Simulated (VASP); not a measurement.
**KCl: energy against strain**

KCl (rock salt, Fm-3m, 30.535 Å³/atom and stress up to 0.03 GPa in the relaxed cell, cube axes along x, y and z) under an equal strain ε along x and y, with z held. PBEsol in VASP (plane waves, PAW), 480 eV, 8×8×8 Γ-centred mesh, Gaussian smearing 0.05 eV; ions are relaxed, or left where forces stay under 0.02 eV/Å, within the symmetry of each cell.

Here s stands for strain and y for E less E0.

| strain (%) | E less E0 (meV/atom) |
|---|---|
| -3.00 | ? |
| -1.50 | 2.40 |
| -1.00 | 1.08 |
| -0.50 | 0.30 |
| 0.00 | 0.00 |
| 0.50 | 0.19 |
| 1.00 | 0.82 |
| 1.50 | 1.86 |

Taking a parabola for y over the 7 complete rows: Least squares gives y = 0.006 - 0.1607·s + 0.9443·s². Residuals (row less fit): 0.028, -0.031, -0.022, -0.006, 0.028, 0.030, -0.030; standard error 0.035 (degrees of freedom: 4). Twice the quadratic coefficient over the volume, 2 × 0.9443 meV × 10⁴ × 0.1602 / 30.535 Å³, is the elastic constants 2(C11 + C12) = 99 ± 2 GPa (± standard error of the fit, which holds the terms cut off).

Problem. What does the fit predict for y at s = -3.00, and how far is the calculated value from it?

Solution. y = 0.006 - 0.1607 × (-3.0) + 0.9443 × (-3.0)² = 8.987 meV/atom. The calculation gives 9.96 meV/atom, 0.973 meV/atom above the prediction (9.8 % of the range of y in the table). The row lies outside the fitted rows, so this is an extrapolation. From the scatter of the fitted rows alone, a prediction at this place has a standard error of 0.134 meV/atom, so the miss is 7.3 times that.

A polynomial of degree 3 through the 12 other runs of the series gives 9.93 there, so most of the miss is curvature that the fit leaves out. Rows are the converged runs of the series near zero and its far end, less any whose ions stayed unrelaxed beside relaxed ones; series whose fitted rows scatter by over a few per cent of the range, as at a crossing or softening among them, aren't shown in this form. Most that stay on the fit to the last digits aren't either.
